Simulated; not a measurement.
Amorphous C$_{72}$

It comes from a melt-quench run on a machine-learned potential (CHGNet), relaxed afterwards by DFT. The hot cell started wider than the set density and was brought back towards it in steps. It is the lowest in DFT energy of 2 quenches. It is a model cell: composition and starting density were chosen by hand, and all elements were melted together. No dispersion term was used. It was annealed in between by ab initio MD, 161 steps of 1.0 fs from 2475 K.

The numbers are results of PBE, scalar-relativistic without spin-orbit coupling (plane waves to 420 eV, PAW), not measurements. Geometry, pressure, stress and energy are those of the PBE run. Its sampling: a 2×2×2 Γ-centred mesh; Fermi-Dirac width 0.01 eV; collinear spin, started from moments on atoms (at the end a net moment of 0.2 μB, with unpaired spins of both signs, a broken-symmetry state; no other order was tried). In the spin-polarised cell the level spacing at the Fermi energy can part levels of unlike spin. The levels at the Fermi energy are partly filled. A closed spacing in one fast-quenched cell at PBE doesn't show the material to be a metal.

| Property | Value |
|---|---|
| Number of atoms in the cell | 72 |
| Density (held, not predicted) | 2.31 g/cm³ |
| Volume per atom | 8.64 Å^3 |
| Pressure on a 2×2×2 Γ-centred mesh | 124.8 kbar |
| Largest force and stress component on that mesh (the relaxation ran on one k-point at (1/4, 1/4, 1/4)) | 0.27 eV/Å and 19.9 GPa |
| Energy relative to graphite (lowest mix at this level among the phases computed, not always the ambient ones) | 0.515 eV/atom |
| Level spacing at the Fermi energy on a 2×2×2 Γ-centred mesh (PBE) | within the smearing (under twice its width) |
| Net moment | 0.24 μB (unpaired spins of both signs, a broken-symmetry state) |

Neighbours within C-C 1.78 Å count as bonded.

The mean coordination of C is 3.08 (1 with 2, 64 with 3, 7 with 4) and the mean C-C bond is 1.433 Å (spread 0.058 Å, 111 counted). The bond angle at C comes out as mean 117.5°, spread 7.7°.

Its density started from a set value of 3.00 g/cm³. Cooling (nominally 250 K/ps over its main leg) ran many orders faster than in experiment, which tends to leave more defects and strain. One small periodic cell is one sample of the glass; other quenches scatter about these values. The volume was held where the preparation left it, at a PBE pressure of 12.5 GPa. Stress components on the final sampling reach 19.9 GPa. On a 2×2×2 Γ-centred mesh force components of up to 0.27 eV/Å stay, since the relaxation ran on one k-point at (1/4, 1/4, 1/4).
